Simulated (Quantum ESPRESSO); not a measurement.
**Worked example: self-consistent single point of a (001) slab of SiNi2 (cut from a parent of space group no. 62; 12 atoms in the cell) in Quantum ESPRESSO**

Method of the run: PBE, PSlibrary PAW (PBE) pseudopotentials (plane waves; Quantum ESPRESSO 7.5).

Input:

```fortran
&CONTROL
 calculation = 'scf'
 prefix = 'run'
 outdir = './tmp/'
 pseudo_dir = './'
 verbosity = 'high'
 tprnfor = .true.
 tstress = .true.
/
&SYSTEM
 ibrav = 0
 nat = 12
 ntyp = 2
 ecutwfc = 50
 ecutrho = 300
 occupations = 'smearing'
 smearing = 'mp'
 degauss = 0.0036749
/
&ELECTRONS
 conv_thr = 1.0e-11
 mixing_beta = 0.4
/
ATOMIC_SPECIES
Si    28.0850  Si.pbe-n-kjpaw_psl.1.0.0.UPF
Ni    58.6934  Ni.pbe-n-kjpaw_psl.1.0.0.UPF
ATOMIC_POSITIONS {angstrom}
Si    0.918694000    1.424534690   10.244805979
Si    2.756082000    3.474140310    8.657547493
Si    2.756082000    1.024802810   13.745852507
Si    0.918694000    3.873872190   12.158594021
Ni    0.918694000    2.243005309    8.000007703
Ni    2.756082000    2.655669691   10.902345769
Ni    2.756082000    0.206332191   11.501054231
Ni    0.918694000    4.692342809   14.403392297
Ni    0.918694000    1.610929274   12.528944626
Ni    2.756082000    3.287745726   13.375501902
Ni    2.756082000    0.838408226    9.027898098
Ni    0.918694000    4.060266774    9.874455374
K_POINTS {automatic}
7 6 1  0 0 0
CELL_PARAMETERS {bohr}
   6.944320209     0.000000000     0.000000000
   0.000000000     9.257154124     0.000000000
   0.000000000     0.000000000    42.336290260
```

Log, with long lists cut:

```
     file Si.pbe-n-kjpaw_psl.1.0.0.UPF: wavefunction(s)  3S 3P renormalized
     file Ni.pbe-n-kjpaw_psl.1.0.0.UPF: wavefunction(s)  4S 3D renormalized
     Message from routine setup:
     using ibrav=0 with symmetry is DISCOURAGED, use correct ibrav instead
     G-vector sticks info
     --------------------
     sticks:   dense  smooth     PW     G-vecs:    dense   smooth      PW
     Sum        1533    1023    295               238725   129985   20053

     bravais-lattice index     =            0
     lattice parameter (alat)  =       6.9443  a.u.
     unit-cell volume          =    2721.5733 (a.u.)^3
     number of atoms/cell      =           12
     number of atomic types    =            2
     number of electrons       =        96.00
     number of Kohn-Sham states=           58
     kinetic-energy cutoff     =      50.0000  Ry
     charge density cutoff     =     300.0000  Ry
     scf convergence threshold =      1.0E-11
     mixing beta               =       0.4000
     number of iterations used =            8  plain     mixing
     Exchange-correlation= SLA  PW   PBX  PBC
                           (   1   4   3   4   0   0   0)

     crystal axes: (cart. coord. in units of alat)
               a(1) = (   1.000000   0.000000   0.000000 )
               a(2) = (   0.000000   1.333054   0.000000 )
               a(3) = (   0.000000   0.000000   6.096535 )

     reciprocal axes: (cart. coord. in units 2 pi/alat)
               b(1) = (  1.000000  0.000000  0.000000 )
               b(2) = (  0.000000  0.750157  0.000000 )
               b(3) = (  0.000000  0.000000  0.164028 )

     ./Si.pbe-n-kjpaw_psl.1.0.0.UPF
     Pseudo is Projector augmented-wave + core cor, Zval =  4.0
     Shape of augmentation charge: PSQ
     Using radial grid of 1141 points,  6 beta functions with:
     Q(r) pseudized with 0 coefficients

     ./Ni.pbe-n-kjpaw_psl.1.0.0.UPF
   [... lines left out ...]
         6        Ni     tau(   6) = (  0.7500000  0.5421200  0.4866380  )
         7        Ni     tau(   7) = (  0.7500000  0.0421200  0.5133620  )
         8        Ni     tau(   8) = (  0.2500000  0.9578800  0.6429110  )
         9        Ni     tau(   9) = (  0.2500000  0.3288500  0.5592430  )
        10        Ni     tau(  10) = (  0.7500000  0.6711500  0.5970300  )
        11        Ni     tau(  11) = (  0.7500000  0.1711500  0.4029700  )
        12        Ni     tau(  12) = (  0.2500000  0.8288500  0.4407570  )

     number of k points=    16  Methfessel-Paxton smearing, width (Ry)=  0.0037
                       cart. coord. in units 2pi/alat
        k(    1) = (   0.0000000   0.0000000   0.0000000), wk =   0.0476190
        k(    2) = (   0.0000000   0.1250262   0.0000000), wk =   0.0952381
        k(    3) = (   0.0000000   0.2500524   0.0000000), wk =   0.0952381
   [... 13 lines left out ...]

     Dense  grid:   238725 G-vectors     FFT dimensions: (  40,  54, 240)

     Smooth grid:   129985 G-vectors     FFT dimensions: (  32,  48, 192)

     Initial potential from superposition of free atoms

     starting charge      95.9958, renormalised to      96.0000

     negative rho (up, down):  7.411E-04 0.000E+00
     Self-consistent Calculation

     iteration #  1     ecut=    50.00 Ry     beta= 0.40
     Davidson diagonalization with overlap

---- Real-time Memory Report at c_bands before calling an iterative solver
           827 MiB given to the printing process from OS
           437 MiB allocation reported by mallinfo(arena+hblkhd)
------------------
     ethr =  1.00E-02,  avg # of iterations =  2.9

     negative rho (up, down):  6.481E-04 0.000E+00

     total energy              =   -1671.21800122 Ry
     estimated scf accuracy    <       2.94711961 Ry

     iteration #  2     ecut=    50.00 Ry     beta= 0.40
     Davidson diagonalization with overlap

---- Real-time Memory Report at c_bands before calling an iterative solver
          1166 MiB given to the printing process from OS
           484 MiB allocation reported by mallinfo(arena+hblkhd)
------------------
     ethr =  3.07E-03,  avg # of iterations =  4.6

     negative rho (up, down):  2.209E-05 0.000E+00

     total energy              =   -1668.57546834 Ry
   [... lines left out ...]
     estimated scf accuracy    <      18.65270852 Ry

   [... 16 blocks of this kind left out ...]

     iteration # 20     ecut=    50.00 Ry     beta= 0.40
     Davidson diagonalization with overlap

---- Real-time Memory Report at c_bands before calling an iterative solver
          1194 MiB given to the printing process from OS
           516 MiB allocation reported by mallinfo(arena+hblkhd)
------------------
     ethr =  2.97E-13,  avg # of iterations =  1.9

     negative rho (up, down):  8.639E-04 0.000E+00

     total energy              =   -1672.67732537 Ry
     estimated scf accuracy    <          1.3E-10 Ry

     iteration # 21     ecut=    50.00 Ry     beta= 0.40
     Davidson diagonalization with overlap

---- Real-time Memory Report at c_bands before calling an iterative solver
          1194 MiB given to the printing process from OS
           516 MiB allocation reported by mallinfo(arena+hblkhd)
------------------
     ethr =  1.32E-13,  avg # of iterations =  1.2

     negative rho (up, down):  8.638E-04 0.000E+00
     End of self-consistent calculation

          k = 0.0000 0.0000 0.0000 ( 16213 PWs)   bands (ev):

   -10.7621  -9.0555  -7.0689  -6.3877  -4.8182  -4.2971  -3.1548  -3.1016
    -3.0964  -2.5779  -2.5429  -2.3978  -2.3916  -2.1528  -2.0226  -1.9595
    -1.7897  -1.5898  -1.4681  -1.4671  -1.3593  -1.1591  -1.0742  -0.9568
    -0.7960  -0.7089  -0.3260  -0.2850  -0.2775  -0.2685  -0.1795  -0.0583
    -0.0234   0.0367   0.0661   0.1760   0.2755   0.3456   0.4034   0.5171
     0.5184   0.5862   0.7584   0.8382   0.8565   0.8640   1.2336   1.3814
     1.6992   2.1251   2.4234   3.3599   3.5110   4.4111   4.4890   5.1689
     5.3143   5.3848

     occupation numbers
     1.0000   1.0000   1.0000   1.0000   1.0000   1.0000   1.0000   1.0000
     1.0000   1.0000   1.0000   1.0000   1.0000   1.0000   1.0000   1.0000
     1.0000   1.0000   1.0000   1.0000   1.0000   1.0000   1.0000   1.0000
     1.0000   1.0000   1.0000   1.0000   1.0000   1.0000   1.0000   1.0000
     1.0000   1.0000   1.0000   1.0000   1.0000   1.0000   1.0000   1.0000
     1.0000   1.0000   1.0000   1.0000   1.0000   1.0000   1.0000   1.0038
    -0.0000  -0.0000  -0.0000  -0.0000  -0.0000  -0.0000  -0.0000  -0.0000
    -0.0000  -0.0000

          k = 0.0000 0.1250 0.0000 ( 16231 PWs)   bands (ev):

   -10.5975  -8.9321  -7.0522  -7.0053  -4.6251  -4.5113  -3.3532  -3.1686
    -3.1071  -2.6374  -2.6247  -2.5073  -2.2856  -2.0948  -1.9523  -1.9160
    -1.6097  -1.5975  -1.4795  -1.4328  -1.3776  -1.1418  -1.0561  -0.8271
    -0.7813  -0.6873  -0.4017  -0.3420  -0.3346  -0.3320  -0.1340  -0.0830
    -0.0274   0.0666   0.0879   0.2137   0.2235   0.2838   0.4673   0.5236
     0.6066   0.6713   0.7173   0.7727   0.8497   0.8727   1.2753   1.6669
     2.0839   2.1012   2.5554   3.5261   3.8638   4.2000   4.6527   5.3698
     5.3874   5.4586

     occupation numbers
     1.0000   1.0000   1.0000   1.0000   1.0000   1.0000   1.0000   1.0000
     1.0000   1.0000   1.0000   1.0000   1.0000   1.0000   1.0000   1.0000
     1.0000   1.0000   1.0000   1.0000   1.0000   1.0000   1.0000   1.0000
     1.0000   1.0000   1.0000   1.0000   1.0000   1.0000   1.0000   1.0000
   [... lines left out ...]
     the Fermi energy is     1.4920 ev
!    total energy              =   -1672.67732537 Ry
   [... lines left out ...]

     Forces acting on atoms (cartesian axes, Ry/au):

     atom    1 type  1   force =     0.00000000    0.00364303   -0.02241050
     atom    2 type  1   force =     0.00000000   -0.02467929   -0.02928808
     atom    3 type  1   force =     0.00000000   -0.02467929    0.02928808
     atom    4 type  1   force =     0.00000000    0.00364303    0.02241050
     atom    5 type  2   force =     0.00000000    0.00365157    0.02577607
     atom    6 type  2   force =     0.00000000    0.00644063    0.01390985
     atom    7 type  2   force =     0.00000000    0.00644063   -0.01390985
     atom    8 type  2   force =     0.00000000    0.00365157   -0.02577607
     atom    9 type  2   force =     0.00000000    0.01366832    0.01432305
     atom   10 type  2   force =     0.00000000   -0.00272425    0.01704478
     atom   11 type  2   force =     0.00000000   -0.00272425   -0.01704478
     atom   12 type  2   force =     0.00000000    0.01366832   -0.01432305

     Total force =     0.084676     Total SCF correction =     0.000005

     negative rho (up, down):  8.638E-04 0.000E+00
          total   stress  (Ry/bohr**3)                   (kbar)     P=        3.54
   0.00003354   0.00000000   0.00000000            4.93        0.00        0.00
   0.00000000  -0.00003230   0.00000000            0.00       -4.75        0.00
   0.00000000   0.00000000   0.00007105            0.00        0.00       10.45

   JOB DONE.
```

The run converged in 21 iterations.

The starting cell comes from a database of computed structures (which also holds hypothetical and non-ambient phases and stackings), without a prior relaxation at this level. The slab is cut from that crystal, and its faces are unrelaxed. Its lattice was rescaled in the plane by a random factor within 2.5 % of one. Spin polarisation is off.

Cost on one core of a shared machine: roughly 10 min.
